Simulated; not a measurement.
We consider zinc-blende ZnO (metastable phase), described by HSE06 (plane waves, PAW).

Run with plane-wave cutoff 460 eV, 8×8×8 k mesh, Fermi–Dirac smearing 0.01 eV, scalar-relativistic PAW data made under PBE.

The direct gap at Γ against volume; x = 100 ln(V/11.821 Å³). One gap is withheld.

```
V (Å³/atom)      x  gap (eV)
-----------  -----  --------
11.334       -4.21         ?
11.632       -1.61     2.436
11.821        0.00     2.402
12.229        3.39     2.328
12.527        5.80     2.274
```

Problem. Fit a straight line to the rows shown, give the volume deformation potential and predict the withheld gap.

Solution. Means of the 4 rows: x̄ = 1.895, ȳ = 2.3600 eV. Σ(x − x̄)(y − ȳ) = -0.7296 and Σ(x − x̄)² = 33.360, so the slope is -0.0219 eV per unit of x, and dE_g/d ln V = -2.2 eV. At x = -4.21: 2.3600 + (-0.0219) × (-4.21 − (1.895)) = 2.494 eV. The run gives 2.491 eV, 0.003 eV below the line.

Measured, for comparison: band gap 3.27 eV (temperature not stated, not corrected to a static lattice, thin film (phase not grown in bulk); the source names no primary; as tabulated in Aras and Kılıç (2014), arXiv:1312.4272). Computed (rounded, at the HSE06 equilibrium volume of 11.931 Å³/atom) less measured: band gap -0.89 eV.

Note: each row is a single point of the ideal cubic cell, in which only the volume is free.
